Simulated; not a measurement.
This concerns the energy of one form of C over another. The value is E(A) − E(B), in meV per atom.

A: C (hypothetical empty type-II clathrate framework, Fd-3m), 34 atoms in the cell, k-point mesh 6×6×6 on the run's own vectors.
```
C
1.0
    0.00000     4.81967     4.81967
    4.81967     0.00000     4.81967
    4.81967     4.81967     0.00000
C
34
Cartesian
  4.81967   4.81967   4.81967
  7.22951   7.22951   7.22951
  5.70131   5.70131   3.93803
  6.34787   6.34787   8.11115
  3.93803   3.93803   3.93803
  6.34787   8.11115   6.34787
  3.93803   5.70131   5.70131
  8.11115   8.11115   8.11115
  5.70131   3.93803   5.70131
  8.11115   6.34787   6.34787
  5.37957   4.25977   7.18220
  4.25977   2.45714   4.25977
  2.45714   5.37957   5.37957
  7.78941   6.66961   4.86698
  9.59204   7.78941   7.78941
  6.66961   9.59204   6.66961
  5.37957   5.37957   2.45714
  4.25977   7.18220   5.37957
  2.45714   4.25977   4.25977
  6.66961   7.78941   4.86698
  4.86698   6.66961   7.78941
  7.78941   4.86698   6.66961
  4.25977   5.37957   7.18220
  5.37957   7.18220   4.25977
  7.18220   4.25977   5.37957
  6.66961   6.66961   9.59204
  4.86698   7.78941   6.66961
  7.78941   9.59204   7.78941
  4.25977   4.25977   2.45714
  5.37957   2.45714   5.37957
  7.18220   5.37957   4.25977
  7.78941   7.78941   9.59204
  9.59204   6.66961   6.66961
  6.66961   4.86698   7.78941
```

B: C (diamond, Fd-3m), 2 atoms in the cell, k-point mesh 16×16×16 on the run's own vectors.
```
C
1.0
    0.00000     1.78581     1.78581
    1.78581     0.00000     1.78581
    1.78581     1.78581     0.00000
C
2
Direct
  0.25000   0.25000   0.25000
  0.00000   0.00000   0.00000
```

Computed with an electronic-structure code (plane waves, PAW), its PAW set soft_1, cutoff 420 eV, 500 eV for r2SCAN. The structures are at rest with PBE; other levels are single points on them. HSE06 runs on coarser k-point meshes, mended by the PBE difference between the two meshes. Neutral cells; Fermi-Dirac smearing of at most 0.05 eV in the solids, energies taken to zero width. The lattices are those relaxed with PBE, so at other levels the solids can be strained, which adds to the spread. Larger cells are relaxed from a start prepared with the learned potential CHGNet, on a coarser mesh till forces fall under 0.03 eV/Å, which some starts already meet. A dispersion term (D3(BJ), or D4 for r2SCAN) was computed beside these levels and is taken off wherever the name lacks it. Static lattices, no vibrational contributions. No structure search was made; lower ones may exist. No phonons were computed, so the higher form may be unstable once its symmetry is let go.

What is the computed value (HSE06)?

93 meV/atom for A less B, so C (diamond, Fd-3m) (B) lies lower.

What do the other levels give, and how wide is the spread?


| Functional | value (meV/atom) | less HSE06 |
|---|---|---|
| PBE | 71 | -22 |
| r2SCAN | 106 | 13 |

The levels span 35 meV/atom, from PBE (71) to r2SCAN (106).

The program is a code for electronic structure.
